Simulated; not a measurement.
**WS2, response to strain**

Start from WS$_{2}$ (space group P6_3/mmc, No. 194; a = 3.1147 Å, c = 11.7724 Å; layered, stacked along the Cartesian z axis). Axes: x lies along a and z along c of the hexagonal cell.

Strains are applied to the cell and any free atomic positions relax.

All numbers come from PBEsol-D3(BJ), no SOC.

Candidates:
(a) uniaxial strain ε_xx = −1.20 %
(b) uniaxial strain ε_xx = −3.00 %
(c) uniaxial strain ε_xx = −0.60 %

Notes on the quantities. energy relative to the base: free energy F.

Problem. Order them by energy relative to the base, lowest first.

Solution. (c) uniaxial strain ε_xx = −0.60 % (+0.5 meV/atom), (a) uniaxial strain ε_xx = −1.20 % (+2.1 meV/atom), (b) uniaxial strain ε_xx = −3.00 % (+14 meV/atom)

No phonon test of stability was made.
